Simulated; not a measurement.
Consider PbTiO3 in the cubic perovskite structure (space group Pm-3m, No. 221).

```cif
data_O3PbTi
_chemical_formula_sum 'Pb1 Ti1 O3'
_space_group_name_H-M_alt 'Pm-3m'
_space_group_IT_number 221
_space_group_name_Hall '-P 4 2 3'
_cell_length_a 3.93551
_cell_length_b 3.93551
_cell_length_c 3.93551
_cell_angle_alpha 90.000
_cell_angle_beta 90.000
_cell_angle_gamma 90.000
loop_
_atom_site_label
_atom_site_type_symbol
_atom_site_symmetry_multiplicity
_atom_site_Wyckoff_symbol
_atom_site_fract_x
_atom_site_fract_y
_atom_site_fract_z
_atom_site_occupancy
Pb1 Pb 1 a 0.00000 0.00000 0.00000 1
Ti1 Ti 1 b 0.50000 0.50000 0.50000 1
O1 O 3 c 0.00000 0.50000 0.50000 1
```

Levels (PAW, earlier PAW set): r2SCAN (500 eV, spin-orbit coupling left out); HSE06 (420 eV, scalar-relativistic without spin-orbit coupling).

Its gap is 1.93 eV with r2SCAN and 2.74 eV with HSE06.

Modification: a hydrostatic pressure of 60 GPa.

With r2SCAN the gap becomes 1.46 eV.

### Question
If the HSE06 correction stayed the same, what would the HSE06 gap be, and what does the HSE06 run give?

### Answer
A rigid correction of +0.81 eV gives 2.27 eV. The HSE06 run gives 2.22 eV, so the correction itself changes by -0.05 eV.

Single points use the geometry relaxed with r2SCAN. HSE06 was sampled on its mesh, a few special points and the semilocal edge points, so its gap is an upper bound. Spin-orbit coupling, missing from the scalar runs, can matter with Pb. Load acts through the strain it causes; cell and atoms are relaxed under it. Stability against distortions was not tested. Competing high-pressure phases were not computed. The final runs are not spin-polarised. Many cubic perovskites are stable only at high temperature; tilts and polar distortions were not tested. This is not the structure that PbTiO3 has at room temperature and ambient pressure.
